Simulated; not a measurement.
Starting structure for the (111) surface of fluorite-type CoSi2 in its 1x1 cell (cut with top plane Si, bottom plane Si), outermost plane spacing 1.55 Å in the ideal cut (one of several cuts of this face), with 2 Si a cell over the bulk's ratio.

```yaml
crystal:
  lattice:
    - [3.79009, 0.00000, 0.00000]
    - [-1.89505, 3.28232, 0.00000]
    - [0.00000, 0.00000, 27.00000]
  atoms:
    - { symbol: Si, position: [0.33333, 0.66667, 0.29942] }
    - { symbol: Si, position: [0.00000, 0.00000, 0.35673] }
    - { symbol: Co, position: [0.33333, 0.66667, 0.38539] }
    - { symbol: Si, position: [0.66667, 0.33333, 0.41404] }
    - { symbol: Si, position: [0.33333, 0.66667, 0.47135] }
    - { symbol: Co, position: [0.66667, 0.33333, 0.50000] }
    - { symbol: Si, position: [0.00000, 0.00000, 0.52865] }
    - { symbol: Si, position: [0.66667, 0.33333, 0.58596] }
    - { symbol: Co, position: [0.00000, 0.00000, 0.61461] }
    - { symbol: Si, position: [0.33333, 0.66667, 0.64327] }
    - { symbol: Si, position: [0.00000, 0.00000, 0.70058] }
```

These are PBE (plane waves to 420 eV, PAW) values and carry that method's errors.

Model: 11-atom slab, Co3Si8, 10.8 Å thick at the start, 11x11x1 mesh, Fermi-Dirac 0.1 eV, dipole correction, all atoms relaxed; symmetry of the start imposed; no spin (magnetic order not tried), no spin-orbit, no U.

Problem. Which atoms move most when this structure relaxes, how far, and what energy is gained?

Solution. the energy falls by 0.079 eV. Moves over a fifth of the largest (Å, atoms counted from 1):

```csv
atom,Δx,Δy,Δz
Si2,0.00,0.00,-0.15
Si10,0.00,0.00,0.15
Si1,0.00,0.00,-0.04
Co3,0.00,0.00,-0.04
Co9,0.00,0.00,0.04
Si11,0.00,0.00,0.04
```

Path of the relaxation:

```csv
step,E − E_final (eV),largest force component (eV/Å)
1,0.079,0.521
2,0.034,0.331
3,0.001,0.059
4,0.000,0.024
5,0.000,0.005
```
